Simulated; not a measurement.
Starting structure for the (112) surface of diamond, 1 pair of surface atoms bonded, one H, on a one-bond C at depth 0.7 Å (bottom of the slab: built like the top, H on every dangling bond, free).

```xyz
63
Lattice="5.0509 0.0000 0.0000 0.0000 6.1861 0.0000 0.0000 0.0000 27.0000" Properties=species:S:1:pos:R:3 pbc="T T T"
C      0.4723     0.0000     9.1257
C      2.0531     0.0000     9.1257
C      0.0000     1.5465     9.1257
C      2.5255     1.5465     9.1257
C      1.2627     2.0620     9.8547
C      3.7882     2.0620     9.8547
C      1.2627     3.6086     9.8547
C      3.7882     3.6086     9.8547
C      2.5255     4.1241    10.5838
C      0.0000     4.1241    10.5838
C      2.5255     5.6706    10.5838
C      0.0000     5.6706    10.5838
C      3.7882     0.0000    11.3128
C      1.2627     0.0000    11.3128
C      3.7882     1.5465    11.3128
C      1.2627     1.5465    11.3128
C      0.0000     2.0620    12.0420
C      2.5255     2.0620    12.0420
C      0.0000     3.6086    12.0420
C      2.5255     3.6086    12.0420
C      1.2627     4.1241    12.7710
C      3.7882     4.1241    12.7710
C      1.2627     5.6706    12.7710
C      3.7882     5.6706    12.7710
C      2.5255     0.0000    13.5000
C      0.0000     0.0000    13.5000
C      2.5255     1.5465    13.5000
C      0.0000     1.5465    13.5000
C      3.7882     2.0620    14.2290
C      1.2627     2.0620    14.2290
C      3.7882     3.6086    14.2290
C      1.2627     3.6086    14.2290
C      0.0000     4.1241    14.9580
C      2.5255     4.1241    14.9580
C      0.0000     5.6706    14.9580
C      2.5255     5.6706    14.9580
C      1.2627     0.0000    15.6872
C      3.7882     0.0000    15.6872
C      1.2627     1.5465    15.6872
C      3.7882     1.5465    15.6872
C      2.5255     2.0620    16.4162
C      0.0000     2.0620    16.4162
C      2.5255     3.6086    16.4162
C      0.0000     3.6086    16.4162
C      3.7882     4.1241    17.1452
C      1.2627     4.1241    17.1452
C      3.7882     5.6706    17.1452
C      1.2627     5.6706    17.1452
C      0.0000     0.0000    17.8743
C      2.5255     0.0000    17.8743
C      0.0000     1.5465    17.8743
C      2.5255     1.5465    17.8743
C      1.2627     2.0620    18.6033
C      3.7882     2.0620    18.6033
C      1.7351     3.6086    18.9032
C      3.3159     3.6086    18.3033
H      0.1470     5.7792     8.1230
H      2.3785     5.7792     8.1230
H      0.0000     1.9232     8.0604
H      2.5255     1.9232     8.0604
H      1.2627     3.9852     8.7894
H      3.7882     3.9852     8.7894
H      0.0000     5.8094    18.9396
```

The numbers are results of PBE (plane waves to 420 eV, PAW), not measurements.

Slab: 63 atoms, 10.9 Å thick at the start with caps and adatoms (thin: gaps and levels are the slab's own); k 5x4x1, smearing 0.025 eV, dipole-corrected; 8 atoms held, the rest relaxed; no symmetry held; spin-polarised, no spin-orbit, no U. Held atoms (counted from 1): 25, 26, 27, 28, 29, 30, 31, 32.

**Question.** Which atoms move most when this structure relaxes, how far, and what energy is gained?

**Answer.** the energy falls by 7.08 eV; 1 C–C bonds broke. The run ends with a moment of 1.0 μB a cell. In PBE it is, or lies within 0.01 eV a 1x1 cell of, the lowest of the 3 structures of its composition computed so far; larger cells were not tried. Moves over a fifth of the largest (Å, atoms counted from 1):

```
atom     Δx     Δy     Δz
----  -----  -----  -----
C52    0.00  -0.41   0.74
C55    0.04  -0.33  -0.52
C56   -0.04  -0.33   0.08
H57   -0.11  -0.12   0.22
H58    0.11  -0.12   0.22
C41    0.00   0.07  -0.20
```

Path of the relaxation:

```csv
step,E − E_final (eV),largest force component (eV/Å)
1,7.077,8.254
3,1.066,2.510
5,0.516,0.537
7,0.282,0.997
9,0.137,0.665
11,0.053,1.038
13,0.004,0.354
15,0.000,0.016
```
